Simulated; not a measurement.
A computed series for CdGa2Te4: response to strain

Consider CdGa2Te4 (space group I-4, No. 82; a = 6.1049 Å, c = 11.7879 Å).

Strains are applied to the cell and any free atomic positions relax.

Calculations: PBEsol, PAW, 420 eV (no spin-orbit coupling).

Notes on the quantities. pressure: mean of the normal stresses, compression positive.

| isotropic strain (%) | pressure (GPa) |
|---|---|
| -3 | 3.6 |
| -2.25 | 2.5 |
| -1.5 | 1.6 |
| -0.75 | ? |
| 0 | 0.0 |

### Question
Fit P = P₀ − Bδ + Cδ² with δ = (1 + ε)³ − 1 to the rows shown and predict the withheld row.

### Answer
Least squares on the printed values gives P₀ = 0.0 GPa, B = 29.8 GPa (at held cell shape), C = 129 GPa (largest residual 0.0 GPa); this predicts 0.7 GPa, and the run gives 0.7 GPa, in agreement.

No phonon test of stability was made.
